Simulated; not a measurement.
```xyz
56
Lattice="7.0103 0.0000 0.0000 0.0000 6.6466 0.0000 0.0000 0.0000 29.3281" Properties=species:S:1:pos:R:3 pbc="T T T"
Zn     0.0218    -0.0686    -0.0075
Se    -0.0386     2.4067     0.0704
Zn     4.6517     3.2547    -0.0075
Se     4.7122     5.7301     0.0704
Zn     3.5143    -0.0666     2.0626
Se     3.4908     2.4173     2.0258
Zn     1.1593     3.2567     2.0626
Se     1.1828     5.7407     2.0258
Zn     0.0091    -0.0737     4.0543
Se    -0.0091     2.4137     4.0737
Zn     4.6645     3.2496     4.0543
Se     4.6826     5.7371     4.0737
Zn     3.5088    -0.0707     6.0883
Se     3.5010     2.4168     6.0883
Zn     1.1648     3.2527     6.0883
Se     1.1725     5.7401     6.0883
Zn     0.0091    -0.0737     8.1223
Se    -0.0091     2.4137     8.1028
Zn     4.6645     3.2496     8.1223
Se     4.6826     5.7371     8.1028
Zn     3.5143    -0.0666    10.1140
Se     3.4908     2.4173    10.1507
Zn     1.1593     3.2567    10.1140
Se     1.1828     5.7407    10.1507
Zn     0.0218    -0.0686    12.1841
Se    -0.0386     2.4067    12.1061
Zn     4.6517     3.2547    12.1841
Se     4.7122     5.7301    12.1061
Cd     3.4790     0.0506    14.2435
S      3.6228     2.5980    14.1951
Cd     1.1945     3.3739    14.2435
S      1.0508     5.9213    14.1951
Cd    -0.0307     0.0545    16.3883
S      0.1087     2.5968    16.4192
Cd     4.7042     3.3778    16.3883
S      4.5648     5.9201    16.4192
Cd     3.4786     0.0620    18.5886
S      3.6094     2.6037    18.5702
Cd     1.1950     3.3853    18.5886
S      1.0642     5.9270    18.5702
Cd    -0.0179     0.0544    20.7523
S      0.0979     2.5987    20.7523
Cd     4.6914     3.3778    20.7523
S      4.5757     5.9220    20.7523
Cd     3.4786     0.0620    22.9161
S      3.6094     2.6037    22.9345
Cd     1.1950     3.3853    22.9161
S      1.0642     5.9270    22.9345
Cd    -0.0307     0.0545    25.1163
S      0.1087     2.5968    25.0855
Cd     4.7042     3.3778    25.1163
S      4.5648     5.9201    25.0855
Cd     3.4790     0.0506    27.2611
S      3.6228     2.5980    27.3096
Cd     1.1945     3.3739    27.2611
S      1.0508     5.9213    27.3096
```

Levels used, each named beside its values: PBE (plane waves to 420 eV, PAW); HSE06 (plane waves to 420 eV, PAW). Geometries and values that name no level are of the first. Scalar-relativistic, without spin–orbit coupling; PBE gaps are too small against experiment. Its k-point mesh 4×4×1, Fermi–Dirac width 0.01 eV. HSE06 ran on meshes of its own (3×3×1, 3×3×5); its edges and gaps are taken over the mesh and over extra points off it, mostly where PBE has its edges.

### Question
This cell holds two materials in layers. Name them, and give its gap and band alignment.

### Answer
A (11-20) superlattice of 7 layers of ZnSe and 7 of CdS (both in the wurtzite type), in-plane lattice that of ZnSe; the cell holds Zn14Se14Cd14S14 (ZnSe held in this type, which need not be the stable form). Offsets are the edge of CdS less that of ZnSe.
```
Quantity                                                                                          Value
----------------------------------------------------------------------  -------------------------------
strain of bulk CdS held on this lattice, in plane and along the normal  -3.55 and -2.67 %, then +3.56 %
PBE gap of the superlattice over the mesh and listed points off it                              1.00 eV
HSE06 gap of the superlattice over the mesh and listed points off it                            1.99 eV
valence offset, CdS less ZnSe (PBE)                                                            -0.35 eV
valence offset, CdS less ZnSe (HSE06 edges on the PBE line-up)                                 -0.37 eV
```
